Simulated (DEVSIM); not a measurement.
Structure: abrupt In0.49Ga0.51P p-n junction, at 300 K.

```
layer (left to right)       material  thickness (μm)  Nd (cm⁻³)  Na (cm⁻³)   τn (s)  τp (s)
---------------------  -------------  --------------  ---------  ---------  -------  ------
1                      In0.49Ga0.51P           0.610          -     1.6e17  3.6e-11  1.2e-9
2                      In0.49Ga0.51P            84.0     1.3e16          -   1.2e-9  1.2e-9
```

Left contact: ohmic. Right contact: ohmic. Voltage is applied to the left contact. Recombination: SRH at mid-gap, radiative. Mobility is constant in doping.

Constants are typed, rounded textbook-type inputs, not results; the design itself was drawn at random and stands for no fabricated device. Values at 300 K.

```tsv
parameter	In0.49Ga0.51P
gap (eV)	1.89
affinity (eV)	4
permittivity	11.8
Nc (cm⁻³)	9e17
Nv (cm⁻³)	1.3e19
μn (cm²/Vs)	1500
μp (cm²/Vs)	80
B (cm³/s)	1e-10
```

DEVSIM, 1D drift-diffusion, Boltzmann statistics, complete ionisation; no tunnelling, impact ionisation, image-force lowering or self-heating.

Question: Tabulate band edges, carrier densities and field at 1.3 V on the left contact.

Answer: Energies count from the Fermi level of the right contact; mesh points crowd at the junctions.

```tsv
x (μm)	Ec (eV)	Ev (eV)	n (cm⁻³)	p (cm⁻³)	field (V/cm)
0.000	0.476	-1.414	< 1e2	1.6e17	≈ 0
0.03356	0.476	-1.414	3.4e8	1.6e17	≈ 0
0.1102	0.476	-1.414	1.1e9	1.6e17	≈ 0
0.2853	0.476	-1.414	3.2e9	1.6e17	≈ 0
0.5160	0.476	-1.414	7.1e9	1.6e17	≈ 0
0.5835	0.471	-1.419	1.0e10	1.3e17	-4900
0.6131	0.414	-1.476	9.8e10	1.5e16	-35000
0.6746	0.246	-1.644	6.6e13	2.2e13	-21000
0.8034	0.118	-1.772	9.4e15	1.4e11	-2200
1.119	0.110	-1.780	1.3e16	5.5e10	≈ 0
1.895	0.110	-1.780	1.3e16	1.2e10	≈ 0
4.859	0.110	-1.780	1.3e16	3.0e7	≈ 0
11.07	0.110	-1.780	1.3e16	130	≈ 0
26.31	0.110	-1.780	1.3e16	< 1e2	≈ 0
62.76	0.110	-1.780	1.3e16	< 1e2	≈ 0
75.72	0.110	-1.780	1.3e16	< 1e2	≈ 0
81.00	0.110	-1.780	1.3e16	< 1e2	≈ 0
83.15	0.110	-1.780	1.3e16	< 1e2	≈ 0
84.18	0.110	-1.780	1.3e16	< 1e2	≈ 0
84.45	0.110	-1.780	1.3e16	< 1e2	≈ 0
84.56	0.110	-1.780	1.3e16	< 1e2	≈ 0
84.61	0.110	-1.780	1.3e16	< 1e2	≈ 0
```
